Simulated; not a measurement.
Effect of x(In) = 0.75, 8 atoms, I-42m on AlAs

Take AlAs in the zinc blende structure (space group F-43m, No. 216; a = 5.6780 Å) as the base.

The other end (x = 1) is InAs in the zinc blende structure (space group F-43m, No. 216): 28.50 Å³/atom, gap 0.08 eV.

Now apply this change: a fraction x = 0.75 of the Al sites is given to In, ordered in a cell of 8 atoms (starting symmetry I-42m) and fully relaxed.

Computed with r2SCAN (plane waves to 500 eV, PAW, no spin-orbit coupling). Settings: 8×8×8 k-points, 0.05 eV Fermi–Dirac smearing, for the changed cell.

| quantity | base | changed | shift |
|---|---|---|---|
| density | 3.70 g/cm³ | 5.18 g/cm³ | +1.48 g/cm³ |
| shortest interatomic distance | 2.459 Å | 2.469 Å | +0.010 Å |
| band gap | 1.82 eV | 0.67 eV | -1.141 eV |
| gap character (in this cell's own zone, which can be folded) | – | direct at Γ | – |
| electron mass | 0.82 mₑ along k, 0.24 mₑ across (at X) | 0.050 mₑ along c, 0.044 mₑ across (at Γ) | – |
| valence-band top at Γ (three highest levels, from the VBM) | 0.00, 0.00, 0.00 eV | 0.00, 0.00, -0.05 eV | – |
| mixing energy (to 0.01 eV only: unlike meshes or grids) | – | 0.00 eV/atom | – |
| deviation of the volume from the linear (Vegard-type) interpolation | – | -0.7 % | – |
| bowing parameter b of this ordering, from Eg = [1−x] Eg[0] + x Eg[1] − b x [1−x] | – | -0.8 eV | – |
| mean first-shell distances | – | Al–As 2.469 Å (end compound 2.459 Å), In–As 2.640 Å (end compound 2.645 Å) | – |

Cost of the whole job for the changed cell (relaxation, final SCF and bands): very roughly 11 core-minutes.

Each cell is one ordered arrangement of few atoms, which overstates ordering effects compared with a random alloy. Masses are band curvatures over ±0.01 Å⁻¹ around the edge. Along k means along the line from Γ to the band edge. Whether these cells are dynamically stable was not tested. The zero or small gap of InAs can change with the level of theory. k-point labels follow each cell's own Brillouin zone.

The program is a code for electronic structure.
